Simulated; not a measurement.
Subject: the strain energy of SiO2, cell A over cell B. The value is E(A) − E(B), in meV per atom.

A: SiO2 (P4₁2₁2), 12 atoms in the cell, strained: lattice held at the given values, k-point mesh 6×6×4 on the run's own vectors.
```xyz
12
Lattice="4.9927 0.0000 0.0000 0.0000 4.9927 0.0000 0.0000 0.0000 7.2806" Properties=species:S:1:pos:R:3 pbc="T T T"
Si     3.5155     3.5155     3.6403
Si     3.9735     1.0191     5.4605
Si     1.4772     1.4772     0.0000
Si     1.0191     3.9735     1.8202
O      4.4950     3.7910     2.3730
O      3.6980     1.9987     4.1932
O      0.4976     1.2016     6.0133
O      1.2947     2.9939     0.5528
O      1.9987     3.6980     3.0875
O      1.2016     0.4976     1.2673
O      2.9939     1.2947     6.7278
O      3.7910     4.4950     4.9076
```

B: SiO2 (P4₁2₁2), 12 atoms in the cell, strained: lattice held at the given values, k-point mesh 6×6×4 on the run's own vectors.
```yaml
crystal:
  lattice:
    - [4.99265, 0.00000, 0.00000]
    - [0.00000, 4.99265, 0.00000]
    - [0.00000, 0.00000, 6.93393]
  atoms:
    - { symbol: Si, position: [0.69611, 0.69611, 0.50000] }
    - { symbol: Si, position: [0.80389, 0.19611, 0.75000] }
    - { symbol: Si, position: [0.30389, 0.30389, 0.00000] }
    - { symbol: Si, position: [0.19611, 0.80389, 0.25000] }
    - { symbol: O, position: [0.88647, 0.76284, 0.31595] }
    - { symbol: O, position: [0.73716, 0.38647, 0.56595] }
    - { symbol: O, position: [0.11353, 0.23716, 0.81595] }
    - { symbol: O, position: [0.26284, 0.61353, 0.06595] }
    - { symbol: O, position: [0.38647, 0.73716, 0.43405] }
    - { symbol: O, position: [0.23716, 0.11353, 0.18405] }
    - { symbol: O, position: [0.61353, 0.26284, 0.93405] }
    - { symbol: O, position: [0.76284, 0.88647, 0.68405] }
```

Plane-wave PAW calculations with the program, its default PAW set, cutoff 420 eV, 500 eV for r2SCAN. The structures are at rest with PBE, within the held lattices; other levels are single points on them. HSE06 runs on coarser k-point meshes, mended by the PBE difference between the two meshes. Neutral cells; Fermi-Dirac smearing of at most 0.05 eV in the solids, energies taken to zero width. The lattices are those relaxed with PBE or held as stated, so at other levels the solids can be strained, which adds to the spread. A dispersion term (D3(BJ), or D4 for r2SCAN) was computed beside these levels and is taken off wherever the name lacks it. Static lattices, no vibrational contributions. The structures are the rest points that the relaxations reached, not proven lowest.

Levels: PBE, LDA, RPBE, r2SCAN, r2SCAN+D4, HSE06.

Q: Do the levels agree on which is lower?

A: too close to call: PBE (1), RPBE (-2), HSE06 (2); SiO2 (P4₁2₁2) (B): LDA (6), r2SCAN (6), r2SCAN+D4 (8) (values in meV/atom; within 2 meV/atom of zero counts as too close to call). The levels span 10 meV/atom, from RPBE (-2) to r2SCAN+D4 (8).
